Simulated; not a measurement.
Migration barriers: interstitial H in wurtzite CdSe, charge state +1

Defect migration in wurtzite CdSe: interstitial H, charge state +1. The numbers are results of PBE, PAW (plane waves to 420 eV), not measurements.

Cell of 72 host sites held at the relaxed PBE lattice; one k-point at (0.125, 0.250, 0.250); Fermi-Dirac width 0.01 eV, spin-restricted; finite-size errors left in. No zero-point or tunnelling terms. The charge state is imposed; whether it is stable for some Fermi level was not computed. Sites that were not tried may lie lower.

Barriers: single points on a 2×2×2 k-point mesh shifted by half a step along c at the bands' geometries.

```csv
Route,Start site over the lowest site run (eV),Hop (Å),Forward barrier (eV),Backward barrier (eV),Neighbours at the start,Neighbours at the saddle,Saddle order,"Forward, on the band's own sampling (eV)"
"a concerted move, in which H travels most",0.04,1.78,0.13,0.07,Se at 1.49 Å,Se at 1.50 Å,not checked,0.14
"a concerted move, in which H travels most",0.00,1.85,0.19,0.08,Se at 1.49 Å,Se at 1.49 Å,not checked,0.21
```

Paths come from nudged elastic bands with a climbing image.   A further band (a concerted move, in which H travels most, 1.68 Å) gave 0.13 eV forward on its own sampling, 0.18 eV above the lowest site run, but a shoulder points to a second hump between its images, so it is not taken as a result.
